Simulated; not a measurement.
H2S on the 1x1 (101) surface of anatase TiO2 (cut with top plane O), one in a 2x1 cell, started at the site 'over Ti at depth 1.4 Å'

Host crystal: anatase TiO2, with a band gap (PBE, scalar-relativistic without spin-orbit coupling).

Method: PBE with D3(BJ) dispersion (plane waves to 420 eV, PAW).

Slab: 39 atoms, 9.4 Å thick at the start under the adsorbate (thin: gaps and levels are the slab's own); k 3x4x1, smearing 0.01 eV, dipole-corrected; 14 atoms held, the rest relaxed; no symmetry held; no spin, no spin-orbit, no U. At the end it is bonded to Ti. In D3-corrected PBE it is, or lies within 0.03 eV of, the lowest of the starts that converged.

The adsorption energy against H2S(g) is -0.70 eV and the gap of the slab on its k-mesh is 2.35 eV. The highest filled level below the top vacuum level is 6.91 eV. The change of the step from the bottom to the top vacuum level, against the clean slab is -0.42 eV and the energy released by relaxation is 1.60 eV. The height of the binding atom over the mean of the host atoms within 0.3 Å of the top one is 1.770 Å, the nearest host atoms of the binding atom is Ti at 2.85 Å, O at 3.20 Å, O at 3.23 Å and the largest move of a host atom comes out as 0.10 Å. The note is in the relaxation the adsorbate left its starting site by 2.2 Å. The cost comes out as about 60 core-minutes (a rough figure).

A negative adsorption energy means that the adsorbate is more stable on the surface than in its reference.
